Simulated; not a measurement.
**BAs, element substitutions**

Take BAs in the zinc blende structure (space group F-43m, No. 216; a = 4.7839 Å) as the base.

Each row replaces one element on all its sites; cell and atoms are relaxed.

All numbers come from r2SCAN, PAW, 500 eV (no spin-orbit coupling).

| change | lattice parameter a | band gap |
|---|---|---|
| base | 4.784 Å | 1.38 eV |
| B → N | [?] | zero |
| As → Se | 4.955 Å | zero |
| As → Bi | 5.490 Å | 0.39 eV |

Question: Some entries are withheld; estimate them.

Answer: 
- B → N, lattice parameter a: 4.959 Å

Spin-orbit coupling, missing from the scalar runs, can matter with Bi. No phonon test of stability was made. As relaxed here, AsN, BSe and BiB are hypothetical phases, not in the database extracts checked. All final runs are without spin polarisation. An odd electron count without spin: BSe.
